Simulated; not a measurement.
Bader charge (e) of the atoms of the slab's upper half, from the top down, for a constructed model of the (111) surface of fcc Rh, a layer of Cu in place of the third plane (bottom of the slab: a bare face, its two planes held).

Calculation: PBE (plane waves to 420 eV, PAW).

Model: 6-atom slab, 10.9 Å thick at the start with caps and adatoms (thin: gaps and levels are the slab's own), 16x16x1 mesh, Fermi-Dirac 0.1 eV, dipole correction, 2 atoms held, the rest relaxed; start symmetry kept, larger cells not searched; no spin, no spin-orbit, no U. In PBE it lies 0.03 eV a 1x1 cell over the lowest computed structure of the same composition (a layer of Cu in place of the second plane).

```csv
atom,depth (Å),Bader charge (e)
Rh6,0.00,-0.03
Rh5,2.16,-0.05
Cu4,4.29,0.16
```
